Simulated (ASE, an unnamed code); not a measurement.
One thermal frame of CoSi2, cell Co32Si64, brought to this temperature after a much hotter stage, below the measured melting point of 1599 K (tabulated, unchecked) (supercooled) [in the CHGNet run: it was liquid; mean temperature 1480 K (target 1440 K); density 4.47 g/cm³, volume +11 % from the start crystal's], 1440 K, computed in the unnamed code (plane waves, PAW) at several levels on the same positions and k-sampling (one point, (1/4, 1/4, 1/4)); no spin polarisation or spin-orbit coupling.

The frame comes from MD with CHGNet (ASE). The base level is PBE (cutoff 420 eV), whose static pressure on this k-sampling is 2.6 GPa. On the run's last frame a denser k-mesh moved the forces by 0.040 eV/Å rms, the static pressure by -0.01 GPa and the free energy by 0 meV/atom, which is about how far such values are converged. That check is the base level's. Differences between levels on one k-sampling err less than the absolute values. Cutoffs of the other levels: 500 eV for r2SCAN, the files' default (420 eV for most) otherwise. Volume per atom 14.25 Å³.

```csv
level,static pressure less the base's (GPa),rms force change from the base (eV/Å),cost
PBE,0,0,(base)
r2SCAN,___,___,roughly 14 core-minutes
```

Task: What belongs in the gaps?

Result: 
- r2SCAN, static pressure less the base's (GPa): -3.5
- r2SCAN, rms force change from the base (eV/Å): 0.12

The unnamed code is a first-principles code.
